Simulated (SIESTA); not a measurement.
# Input and output of a self-consistent single point for Sb₂Os (Pnnm, 6 atoms in the cell) (SIESTA)

Method: SIESTA with GGA PBEsol, numerical atomic orbitals DZP, PseudoDojo PBEsol standard norm-conserving potentials (rewritten from UPF to PSML).

The input file:

```
# files in the folder: Os.psml Sb.psml (PseudoDojo PBEsol standard)
SystemName  Sb2Os
SystemLabel sb2os

NumberOfAtoms                6
NumberOfSpecies              2
%block ChemicalSpeciesLabel
  1 76 Os
  2 51 Sb
%endblock ChemicalSpeciesLabel
LatticeConstant              1.0 Ang
%block LatticeVectors
     5.853779000    0.000000000    0.000000000
     0.000000000    6.601015000    0.000000000
     0.000000000    0.000000000    3.158898000
%endblock LatticeVectors
AtomicCoordinatesFormat      Fractional
%block AtomicCoordinatesAndAtomicSpecies
     0.000000000    0.000000000    0.000000000  1
     0.500000000    0.500000000    0.500000000  1
     0.180450000    0.358890000    0.000000000  2
     0.819550000    0.641110000    0.000000000  2
     0.680450000    0.141110000    0.500000000  2
     0.319550000    0.858890000    0.500000000  2
%endblock AtomicCoordinatesAndAtomicSpecies

XC.functional                GGA
XC.authors                   PBEsol
PAO.BasisSize                DZP
PAO.EnergyShift              0.005 Ry
MeshCutoff                   350 Ry
%block kgrid.MonkhorstPack
    4   0   0  0.0
    0   3   0  0.0
    0   0   6  0.0
%endblock kgrid.MonkhorstPack
OccupationFunction           FD
ElectronicTemperature        0.1 eV

MaxSCFIterations             150
SCF.Mixer.Method             Broyden
SCF.Mixer.Weight             0.25
SCF.Mixer.History            6
SCF.DM.Tolerance             1.0E-04
Diag.ParallelOverK           true
WriteForces                  true
```

The program printed (abridged):

```
reinit: Reading from file input.fdf

reinit: System Name: Sb2Os
reinit: System Label: sb2os

coor:   Atomic-coordinates input format  =     Fractional

siesta: Atomic coordinates (Bohr) and species
siesta:      0.00000   0.00000   0.00000  1        1
siesta:      5.53102   6.23706   2.98473  1        2
siesta:      1.99614   4.47683   0.00000  2        3
siesta:      9.06589   7.99728   0.00000  2        4
siesta:      7.52716   1.76022   2.98473  2        5
siesta:      3.53487  10.71389   2.98473  2        6

siesta: System type = bulk

initatomlists: Number of atoms, orbitals, and projectors:      6   110   192

siesta: ******************** Simulation parameters ****************************
redata: Spin configuration                          = none
redata: Time-Reversal Symmetry                      = T
redata: Number of Atomic Species                    =        2
redata: Mesh Cutoff                                 =   350.0000 Ry
redata: Net charge of the system                    =     0.0000 |e|
redata: Min. number of SCF Iter                     =        0
redata: Max. number of SCF Iter                     =      150
redata: SCF convergence failure will abort job
redata: SCF mix quantity                            = Hamiltonian
redata: Mix DM or H after convergence               =   F
redata: Recompute H after scf cycle                 =   F
redata: Mix DM in first SCF step                    =   T
redata: No kicks to SCF
redata: DM Mixing Weight for Kicks                  =     0.5000
redata: Require Harris convergence for SCF          =   F
redata: Harris energy tolerance for SCF             =     0.000100 eV
redata: Require DM convergence for SCF              =   T
redata: DM tolerance for SCF                        =     0.000100
redata: Require EDM convergence for SCF             =   F
redata: EDM tolerance for SCF                       =     0.001000 eV
redata: Require H convergence for SCF               =   T
redata: Hamiltonian tolerance for SCF               =     0.001000 eV
redata: Require (free) Energy convergence for SCF   =   F
redata: (free) Energy tolerance for SCF             =     0.000100 eV
redata: Using DFT-D3 dispersion                     =   F
redata: Using Saved Data (generic)                  =   F
redata: Method of Calculation                       = Diagonalization
redata: Electronic Temperature                      =  1160.4518 K
redata: Number of TDED substeps                     =        3
redata: Dynamics option                             = Single-point calculation
redata: Save all siesta data in one NC              =   F
redata: ***********************************************************************

%block SCF.Mixers
  Broyden
%endblock SCF.Mixers

%block SCF.Mixer.Broyden
  # Mixing method
  method broyden

  # Mixing options
  weight 0.2500
  weight.linear 0.2500
  weight.prime 0.2500
  history 6
%endblock SCF.Mixer.Broyden

DM_history_depth set to one: no extrapolation allowed by default for geometry relaxation
Size of DM history Fstack: 1
Total number of electrons:    92.000000
Total ionic charge:    92.000000

* ProcessorY, Blocksize:    1  64

* Orbital distribution balance (max,min):   110   110

k-point displ. along   1 input, could be:     0.00    0.50
k-point displ. along   3 input, could be:     0.00    0.50
 Kpoints in:           48 . Kpoints trimmed:           44

siesta: k-grid: Number of k-points = 44
siesta: k-points from Monkhorst-Pack grid
siesta: k-cutoff (effective) =     9.477 Ang
siesta: k-point supercell and displacements
siesta: k-grid:     4     0     0      0.000
siesta: k-grid:     0     3     0      0.000
siesta: k-grid:     0     0     6      0.000

diag: Algorithm                                     = D&C
diag: Parallel over k                               =   F
diag: Use parallel 2D distribution                  =   F
diag: Parallel block-size                           = 64
diag: Parallel distribution                         =     1 x     1
diag: Used triangular part                          = Lower
diag: Absolute tolerance                            =  0.100E-15
diag: Orthogonalization factor                      =  0.100E-05
diag: Memory factor                                 =  1.0000

superc: Internal auxiliary supercell:     5 x     5 x     5  =     125
superc: Number of atoms, orbitals, and projectors:    750  13750  24000

                        Single-point calculation

superc: Internal auxiliary supercell:     5 x     5 x     5  =     125
superc: Number of atoms, orbitals, and projectors:    750  13750  24000

outcell: Unit cell vectors (Ang):
        5.853779    0.000000    0.000000
        0.000000    6.601015    0.000000
        0.000000    0.000000    3.158898

outcell: Cell vector modules (Ang)   :    5.853779    6.601015    3.158898
outcell: Cell angles (23,13,12) (deg):     90.0000     90.0000     90.0000
outcell: Cell volume (Ang**3)        :    122.0626
new_DM -- step:     1
Initializing Density Matrix...

Attempting to read DM from file... Failed...
DM filled with atomic data:

InitMesh: MESH = 72 x 80 x 36 = 207360
InitMesh: Mesh cutoff (required, used) =   350.000   358.952 Ry

stepf: Fermi-Dirac step function

        iscf     Eharris(eV)        E_KS(eV)     FreeEng(eV)     dDmax    Ef(eV) dHmax(eV)
   scf:    1   -15349.171734   -15379.061526   -15379.064600  1.681550 -3.777209  5.408362
   scf:    2   -15380.299442   -15380.294034   -15380.300563  0.103038 -4.167644  1.763206
   scf:    3   -15380.581847   -15380.467148   -15380.473324  0.057792 -4.146043  1.087090
   scf:    4   -15380.646093   -15380.572669   -15380.581551  0.109715 -4.239297  0.041414
   scf:    5   -15380.573558   -15380.573261   -15380.582648  0.004085 -4.239593  0.015957
   scf:    6   -15380.573105   -15380.573187   -15380.582681  0.000864 -4.240129  0.004797
   scf:    7   -15380.573129   -15380.573158   -15380.582687  0.000229 -4.240078  0.003207
   scf:    8   -15380.573110   -15380.573134   -15380.582689  0.000186 -4.240085  0.001264
   scf:    9   -15380.573111   -15380.573122   -15380.582690  0.000087 -4.240072  0.000654

SCF Convergence by DM+H criterion
max |DM_out - DM_in|         :     0.0000873781
max |H_out - H_in|      (eV) :     0.0006535847
SCF cycle converged after 9 iterations

Using DM_out to compute the final energy and forces

siesta: E_KS(eV) =           -15380.5731

siesta: E_KS - E_eggbox =    -15380.5731

siesta: Atomic forces (eV/Ang):
     1    0.000000    0.000000   -0.000000
     2    0.000000   -0.000000   -0.000000
     3   -0.341401   -0.260222   -0.000000
     4    0.341401    0.260222    0.000000
     5   -0.341401    0.260222    0.000000
     6    0.341401   -0.260222    0.000000
   Tot    0.000000    0.000000   -0.000000
   Max    0.341401
   Res    0.202358    sqrt( Sum f_i^2 / 3N )
   Max    0.341401    constrained

Stress tensor Voigt[x,y,z,yz,xz,xy] (kbar):     -141.88     -109.02     -107.46       -0.00        0.00       -0.00
(Free)E + p*V (eV/cell)   -15371.4821
Target enthalpy (eV/cell)   -15380.5827

siesta: Program's energy decomposition (eV):
siesta: Ebs     =     -2608.711517
siesta: Eions   =     16222.181607
siesta: Ena     =      1916.233252
siesta: Ekin    =      7324.505818
siesta: Enl     =     -4877.010104
siesta: Eso     =         0.000000
siesta: Edftu   =         0.000000
siesta: DEna    =        46.329904
siesta: DUscf   =         1.603503
siesta: DUext   =         0.000000
siesta: Ex      =     -3338.531249
siesta: Ec      =      -231.522639
siesta: Exc     =     -3570.053888
siesta: Eharris =    -15380.573111
siesta: Etot    =    -15380.573122
siesta: FreeEng =    -15380.582690

siesta: Atomic forces (eV/Ang):
siesta:      1    0.000000    0.000000   -0.000000
siesta:      2    0.000000   -0.000000   -0.000000
siesta:      3   -0.341401   -0.260222   -0.000000
siesta:      4    0.341401    0.260222    0.000000
siesta:      5   -0.341401    0.260222    0.000000
siesta:      6    0.341401   -0.260222    0.000000
siesta: ----------------------------------------
siesta:    Tot    0.000000    0.000000   -0.000000

siesta: Stress tensor (static) (eV/Ang**3):
siesta:    -0.088556   -0.000000    0.000000
siesta:    -0.000000   -0.068044   -0.000000
siesta:     0.000000   -0.000000   -0.067070

siesta: Cell volume =        122.062608 Ang**3

siesta: Pressure (static):
siesta:                Solid            Molecule  Units
siesta:           0.00081202          0.00081774  Ry/Bohr**3
siesta:           0.07455637          0.07508122  eV/Ang**3
siesta:         119.45247316        120.29337678  kBar
```

The run converged in 9 iterations.

The starting cell comes from a database of published, mostly measured structures (it also holds non-ambient and calculated ones), without a prior relaxation at this level. Its lattice was rescaled by a random factor within 2.5 % of one. Values carry the incompleteness of an atom-centred basis. With a pressure of about 12 GPa the cell is away from its equilibrium volume at this level.

Cost on one core of a shared machine: roughly 30 s.
